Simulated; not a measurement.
# What uniaxial strain ε_xx = +1.80 % does to SnO2

Take SnO2 in the rutile structure (space group P4_2/mnm, No. 136; a = 4.828 Å, c = 3.238 Å) as the base. Axes: x, y, z lie along a, b, c of the conventional cell.

Now apply this change: the cell is stretched by 1.80 % along x with no lateral relaxation, atoms relaxed at fixed cell.

The values are results of plane-wave PAW DFT at the PBE level (unnamed code 420 eV), no spin-orbit coupling, not measurements. k-mesh 7×7×10 (Γ-centred); smearing 0.05 eV (Fermi–Dirac).

The volume per atom goes up by 0.226 Å³, from 12.58 Å³ to 12.80 Å³ and the space group becomes Pnnm (No. 58) (base: P4_2/mnm (No. 136)). The energy goes up by 2.6 meV/atom and the pressure (mean of the normal stresses, compression positive) goes from zero to -2.70 GPa. The band gap falls by 0.14 eV (0.68 eV → 0.54 eV) and the gap character is still direct at Γ. The electron mass becomes 0.15 mₑ along z, 0.16 mₑ across (at Γ) (base: 0.16 mₑ along c, 0.17 mₑ across (at Γ)) and the valence-band top at Γ (three highest levels, from the VBM) changes from 0.00, -0.74, -0.74 eV to 0.00, -0.69, -0.76 eV. The largest internal atomic displacement comes out as 0.013 Å and the stress (xx, yy, zz, yz, xz, xy; compression positive) comes out as (-3.62, -2.30, -2.17, 0.00, 0.00, 0.00) GPa.

Cost of the whole job for the changed cell (relaxation, final SCF and bands): very roughly 28 core-seconds.

Masses are band curvatures over ±0.01 Å⁻¹ around the edge. No phonon test of stability was made. k-point labels follow each cell's own Brillouin zone.
